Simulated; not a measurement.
```
AlP
1.0
    0.00000     2.73933     2.73933
    2.73933     0.00000     2.73933
    2.73933     2.73933     0.00000
Al P
1 1
Direct
  0.00000   0.00000   0.00000
  0.75000   0.75000   0.75000
```

Levels: band masses from r2SCAN with spin-orbit coupling, rigid bands; dielectric response from LDA run with an electronic-structure code.

Task: Estimate the Fröhlich constants and the polar-limited mobilities at 300 K.

Result: electrons: mass 0.34 mₑ, α = 0.21, about 1230 cm²/(V·s) by the iterated Boltzmann equation for weak coupling; holes: mass 0.69 mₑ, α = 0.31, about 420 cm²/(V·s) by the iterated Boltzmann equation for weak coupling (ε∞ 8.3, static ε 10.5, LO 61 meV).

Model: isotropic Fröhlich coupling of one parabolic band to one effective longitudinal optical (LO) phonon, from the dielectric constants and phonon modes at the zone centre, chosen so that α equals the sum over the polar modes. Acoustic, nonpolar, intervalley and impurity scattering are left out, and they lower the mobility further; with several valleys or bands the averaged mass is a rough stand-in. Semilocal functionals tend to overestimate ε∞, which makes α low and the mobility high.
